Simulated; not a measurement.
Starting geometry of a relaxation of a model of amorphous Si45N62 on silicon (001), as a machine-learned potential (CHGNet) left it. It is a model cell: composition and starting density were chosen by hand.

```
N62Si101
1.0
   10.93973     0.00000     0.00000
    0.00000    10.93973     0.00000
    0.00000     0.00000    21.35590
Si N
101 62
Direct
  0.19738   0.09518   0.02250
  0.57829   0.33536   0.91865
  0.28518   0.61271   0.96722
  0.46999   0.82196   0.95711
  0.71134   0.01604   0.98147
  0.95806   0.33602   0.98851
  0.72037   0.65315   0.07718
  0.87667   0.93452   0.93260
  0.03917   0.23385   0.07536
  0.24959   0.87245   0.01750
  0.02597   0.74044   0.01726
  0.29950   0.45638   0.07982
  0.46444   0.32164   0.09128
  0.77587   0.00997   0.08324
  0.46410   0.73465   0.06632
  0.62736   0.37527   0.02877
  0.14029   0.37466   0.14122
  0.39426   0.15322   0.14571
  0.10932   0.88216   0.13586
  0.36305   0.62631   0.13988
  0.63214   0.40230   0.14853
  0.89187   0.14475   0.14311
  0.65559   0.88657   0.14546
  0.90126   0.67396   0.14030
  0.01355   0.02170   0.20763
  0.26383   0.26537   0.21282
  0.00961   0.51855   0.20278
  0.24687   0.76798   0.20064
  0.51989   0.01988   0.20339
  0.76762   0.27833   0.20815
  0.50977   0.52620   0.21211
  0.77290   0.77496   0.21553
  0.13650   0.14556   0.27639
  0.39017   0.39486   0.27636
  0.12897   0.64114   0.26907
  0.38646   0.89380   0.26207
  0.64223   0.14988   0.26990
  0.89030   0.40455   0.27700
  0.63897   0.64696   0.27725
  0.89109   0.90711   0.27615
  0.01775   0.27712   0.34407
  0.26827   0.01371   0.33214
  0.00329   0.76996   0.33659
  0.26197   0.52509   0.33396
  0.52130   0.27053   0.33857
  0.76516   0.03326   0.33804
  0.51095   0.78132   0.33258
  0.75726   0.52948   0.34951
  0.17327   0.39405   0.40894
  0.42806   0.10214   0.38967
  0.14495   0.88278   0.38874
  0.36090   0.67863   0.38993
  0.64207   0.38585   0.41358
  0.85974   0.18125   0.40071
  0.63933   0.90627   0.39990
  0.86201   0.69457   0.40845
  0.67834   0.97621   0.59750
  0.02187   0.80159   0.77209
  0.43416   0.13814   0.77571
  0.40721   0.21064   0.91203
  0.03982   0.65180   0.68282
  0.31969   0.60984   0.57447
  0.00044   0.14967   0.61509
  0.32754   0.97759   0.68266
  0.51931   0.38561   0.71415
  0.09785   0.93238   0.91307
  0.81749   0.39008   0.68479
  0.00751   0.02392   0.50471
  0.59545   0.55554   0.97309
  0.52023   0.95223   0.86591
  0.09651   0.45404   0.71475
  0.27950   0.77173   0.84722
  0.54752   0.08408   0.51426
  0.57331   0.89998   0.73137
  0.28138   0.55424   0.81406
  0.99600   0.19503   0.89346
  0.41664   0.85126   0.57537
  0.41790   0.37327   0.50625
  0.78641   0.76453   0.51511
  0.32575   0.18082   0.47206
  0.75621   0.80731   0.82137
  0.64495   0.61971   0.72947
  0.34632   0.43707   0.65047
  0.97657   0.22222   0.74823
  0.21894   0.21110   0.68567
  0.25067   0.06860   0.55702
  0.23266   0.32803   0.95409
  0.92577   0.95088   0.61561
  0.80099   0.55936   0.60245
  0.88488   0.32088   0.58787
  0.83126   0.98132   0.71170
  0.73217   0.22622   0.96548
  0.70999   0.23952   0.73731
  0.20406   0.81752   0.49595
  0.78923   0.20542   0.51368
  0.56535   0.60299   0.51523
  0.66495   0.51551   0.83127
  0.02751   0.62729   0.53846
  0.85544   0.66946   0.95057
  0.20598   0.29406   0.81386
  0.38500   0.71391   0.70242
  0.53096   0.95481   0.56969
  0.29144   0.33684   0.45845
  0.18085   0.44734   0.78755
  0.35347   0.83812   0.65199
  0.29699   0.31009   0.87835
  0.19109   0.96225   0.07618
  0.71258   0.65852   0.80125
  0.54465   0.45997   0.47794
  0.54535   0.74093   0.70924
  0.68495   0.11374   0.55170
  0.99806   0.86642   0.96981
  0.21821   0.97876   0.95749
  0.54813   0.23190   0.74380
  0.08108   0.30007   0.94104
  0.08684   0.91354   0.46668
  0.56410   0.49986   0.76472
  0.18218   0.68127   0.54286
  0.25317   0.78042   0.42276
  0.28850   0.20090   0.76028
  0.58506   0.92539   0.93936
  0.54494   0.01702   0.43957
  0.94628   0.62637   0.60830
  0.67967   0.96624   0.68141
  0.72092   0.64484   0.99319
  0.35977   0.45621   0.56780
  0.40470   0.84152   0.88176
  0.29322   0.91738   0.53907
  0.60605   0.76538   0.09431
  0.86786   0.87195   0.77010
  0.73885   0.80195   0.44030
  0.00695   0.77115   0.09837
  0.95527   0.37979   0.72969
  0.83386   0.13304   0.74714
  0.44848   0.09787   0.85526
  0.10281   0.11437   0.55298
  0.26643   0.46616   0.99404
  0.79145   0.87870   0.57047
  0.20938   0.36473   0.66667
  0.86555   0.25981   0.92982
  0.40223   0.85839   0.02767
  0.62359   0.90258   0.80841
  0.31101   0.19923   0.98284
  0.89948   0.11277   0.47230
  0.18813   0.72266   0.00039
  0.70039   0.63907   0.55181
  0.06941   0.16303   0.68891
  0.57636   0.50072   0.89676
  0.44360   0.69810   0.54780
  0.29833   0.10193   0.63669
  0.31407   0.69553   0.77548
  0.81944   0.80241   0.89399
  0.46422   0.65567   0.98346
  0.74925   0.28183   0.44432
  0.05573   0.22849   0.81913
  0.92262   0.69223   0.48682
  0.26876   0.62730   0.88625
  0.44251   0.99623   0.73612
  0.13944   0.84949   0.84474
  0.33256   0.59671   0.65660
  0.45439   0.21497   0.51821
  0.98213   0.03884   0.89638
  0.74642   0.54724   0.67788
```

Calculation: PBE, scalar-relativistic without spin-orbit coupling (plane waves to 420 eV, PAW). Sampling: the zone centre alone; Fermi-Dirac width 0.05 eV; no spin polarisation. One k-point is coarse where levels lie close to the Fermi energy, as here: forces can move by some tenths of an eV/Å on a denser mesh. The cell may change along c alone.

Neighbours within Si-Si 2.60 Å, Si-N 2.24 Å, N-N 1.70 Å count as bonded. Two cations that share two anions don't count as bonded, nor two that share one unless they lie closer than Si-Si 2.38 Å.

Problem. What does the relaxation do?

Solution. The energy falls by 70 meV/atom in 22 steps, and the largest force component goes from 2.03 to 0.026 eV/Å. The calculation finished and met its thresholds. The volume changes by -2.8 %, to 2484.8 Å³ (the energy change holds a step of up to some meV/atom where a fresh plane-wave basis is taken at the new cell). Stress components of up to 3.1 GPa stay. Mean coordination at one set of cut-offs (Si counts both Si and N neighbours; crystal and film together): Si 3.81 to 3.82, N 3.02 to 3.03. A later run seeded with moments kept them and lay lower, so this end isn't the lowest state found.

Problem. How do the atoms move (Å, apart from the cell's own change and a common shift)?

Solution. 
```csv
atom,dx,dy,dz
Si61,0.05,0.18,-0.96
Si2,0.49,-0.18,-0.78
Si13,-0.36,-0.40,-0.75
N143,0.65,0.53,-0.09
Si93,-0.06,0.27,0.77
Si1,0.02,-0.11,0.74
Si98,-0.07,-0.42,-0.60
Si58,0.46,0.50,0.09
N123,-0.06,-0.36,-0.52
Si21,0.41,0.43,-0.19
N148,0.57,-0.18,-0.09
N113,0.17,0.31,0.47
Si64,-0.42,-0.17,0.33
Si96,-0.31,0.10,-0.43
Si60,0.29,0.30,-0.24
N159,0.26,0.32,0.24
N146,-0.16,-0.11,-0.43
Si66,0.24,0.30,0.28
Si89,-0.14,-0.17,-0.38
N107,0.02,-0.27,0.35
Si88,-0.05,-0.42,-0.10
Si49,-0.20,0.19,0.32
Si18,-0.28,-0.08,-0.30
Si65,0.32,-0.09,-0.25
Si90,-0.39,0.12,0.00
Si75,-0.30,0.27,-0.04
Si6,0.19,0.34,0.03
Si52,0.25,0.02,0.30
Si29,-0.21,-0.09,-0.30
N130,0.23,0.27,0.11
N125,0.21,-0.28,0.10
Si67,-0.30,0.14,0.12
N118,-0.23,-0.14,0.22
N112,0.21,0.19,0.18
Si97,0.10,0.15,-0.28
Si7,0.16,-0.26,0.13
N134,-0.06,0.30,0.11
Si19,-0.05,-0.19,0.27
N156,-0.11,-0.09,-0.29
Si56,-0.19,0.04,-0.25
Si71,-0.04,0.10,-0.30
Si37,-0.17,0.01,-0.26
Si68,-0.16,-0.17,0.20
N140,0.19,0.14,0.20
Si44,0.08,0.00,0.29
N138,-0.12,-0.25,0.08
N108,0.17,0.13,-0.19
N163,-0.02,0.13,-0.26
Si82,0.03,0.18,-0.22
N115,0.25,-0.01,0.14
Si99,0.21,-0.18,-0.04
N129,0.15,-0.23,0.02
Si63,-0.21,0.17,0.00
N119,0.00,-0.18,0.20
Si87,0.21,0.15,-0.07
Si10,0.16,0.03,0.21
N162,0.17,0.15,0.12
N106,0.11,0.20,-0.13
Si94,-0.13,-0.08,0.20
Si28,-0.01,-0.23,0.11
Si72,0.13,0.18,0.11
N141,0.18,-0.04,0.17
Si84,-0.09,0.23,0.04
Si81,0.23,0.10,0.01
N150,-0.18,-0.13,0.10
Si91,0.03,0.22,0.10
Si69,0.17,-0.17,-0.04
Si16,-0.03,-0.15,0.18
N152,0.21,-0.04,0.10
N133,-0.07,0.18,-0.14
N117,0.02,0.13,-0.19
N155,0.03,0.23,0.03
N104,0.03,0.14,-0.18
N145,0.15,0.10,0.14
N136,-0.18,-0.07,0.12
N121,0.09,0.17,0.12
Si46,-0.13,0.08,-0.17
Si15,0.11,-0.19,0.04
N111,-0.07,-0.21,-0.03
N105,-0.20,-0.07,0.08
Si76,0.13,0.16,0.10
Si4,0.19,0.06,0.09
N154,-0.10,-0.19,-0.05
N127,0.18,0.06,0.10
Si51,0.03,-0.19,0.09
Si35,0.02,-0.14,0.16
Si86,-0.16,-0.05,0.11
Si80,-0.18,-0.08,0.07
N103,-0.17,-0.08,0.06
Si20,-0.02,-0.19,0.05
N122,-0.18,-0.07,-0.03
Si8,0.18,0.04,0.05
Si79,-0.09,-0.11,-0.13
N131,-0.06,0.04,-0.17
N147,-0.17,0.07,0.04
Si41,0.02,0.08,0.17
N128,-0.15,-0.04,0.11
Si77,-0.13,-0.06,0.11
Si36,-0.09,-0.08,-0.13
Si100,0.03,0.15,-0.09
N142,0.15,0.08,0.04
Si95,-0.10,-0.14,0.05
N109,-0.09,-0.13,-0.08
Si42,-0.07,-0.15,-0.07
Si50,-0.13,-0.12,0.00
Si12,-0.12,-0.12,0.01
N149,-0.17,-0.01,0.02
Si73,-0.11,-0.12,0.05
N144,-0.10,-0.13,0.03
Si14,0.02,-0.16,0.05
Si55,-0.09,0.05,-0.12
Si57,-0.08,-0.14,0.02
Si17,-0.13,-0.02,0.08
Si31,0.00,-0.13,-0.09
N153,0.16,0.01,-0.01
Si70,0.11,0.10,0.03
Si45,-0.10,-0.12,-0.02
N151,-0.02,0.14,0.05
N160,-0.01,-0.10,0.11
Si53,-0.08,-0.12,0.01
N110,-0.03,0.13,-0.06
N137,-0.06,0.13,0.04
N102,-0.10,-0.09,0.04
N132,0.04,-0.08,0.11
N135,0.12,0.06,-0.01
Si23,-0.05,-0.13,-0.02
Si48,-0.12,-0.07,0.00
Si38,-0.05,-0.02,0.11
Si43,-0.01,-0.01,-0.12
Si85,-0.10,-0.08,-0.01
Si30,-0.01,0.10,-0.06
Si9,-0.10,-0.03,0.06
N116,-0.06,-0.09,0.05
Si62,-0.07,-0.06,0.07
Si92,0.03,0.08,-0.08
Si22,-0.12,0.00,0.00
Si24,0.05,-0.04,0.10
Si39,-0.09,-0.05,-0.03
Si83,0.05,-0.09,0.04
Si11,0.06,0.08,0.03
Si47,-0.06,0.05,-0.07
N157,-0.01,0.10,0.02
Si27,-0.04,-0.06,0.07
Si78,-0.04,-0.09,-0.02
N139,-0.03,-0.07,-0.07
Si3,0.04,0.09,0.03
N124,0.08,0.04,0.04
N114,0.05,0.07,0.05
Si32,-0.04,-0.04,0.07
Si54,-0.06,-0.06,0.01
Si74,-0.01,0.08,0.02
Si5,0.06,0.06,-0.02
Si25,-0.06,0.04,0.04
N161,-0.01,-0.05,-0.06
N158,-0.06,-0.03,0.04
Si34,-0.05,-0.04,0.04
Si33,-0.02,0.02,0.07
Si40,-0.06,0.04,-0.01
Si59,0.01,0.01,-0.07
N120,0.01,0.06,-0.02
N126,0.00,-0.04,0.00
Si26,-0.01,-0.01,-0.02
Si101,-0.01,0.00,0.01
```
